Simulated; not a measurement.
# RuIn3 (P4₂/mnm, No. 136, 16 atoms in the cell; start mp-672326)

Level of theory: r²SCAN (PAW).

Run with plane-wave cutoff 560 eV, 6×6×6 k mesh, Fermi–Dirac smearing 0.01 eV, no spin polarisation, scalar-relativistic PAW data made under PBE.

Cell (relaxed with PBEsol):

```cif
data_In12Ru4
_chemical_formula_sum 'In12 Ru4'
_space_group_name_H-M_alt 'P42/mnm'
_space_group_IT_number 136
_space_group_name_Hall '-P 4n 2n'
_cell_length_a 6.98260
_cell_length_b 6.98260
_cell_length_c 7.23438
_cell_angle_alpha 90.000
_cell_angle_beta 90.000
_cell_angle_gamma 90.000
loop_
_atom_site_label
_atom_site_type_symbol
_atom_site_symmetry_multiplicity
_atom_site_Wyckoff_symbol
_atom_site_fract_x
_atom_site_fract_y
_atom_site_fract_z
_atom_site_occupancy
In1 In 4 c 0.00000 0.50000 0.00000 1
In2 In 8 j 0.15627 0.15627 0.23737 1
Ru1 Ru 4 g 0.34611 0.34611 0.50000 1
```

| Item | Value |
|---|---|
| band gap | 0.32 eV |
| smallest direct gap on the k points sampled | 0.78 eV |
| Γ–Γ gap | 1.15 eV |

Note: cell and atoms aren't relaxed at this level (largest force component 0.10 eV/Å, pressure 2.0 GPa).

Spin–orbit coupling is not included.

Cost on a shared machine: about 20 core-minutes (a rough figure).

A start named mp-… is a Materials Project structure, which need not be a measured phase.
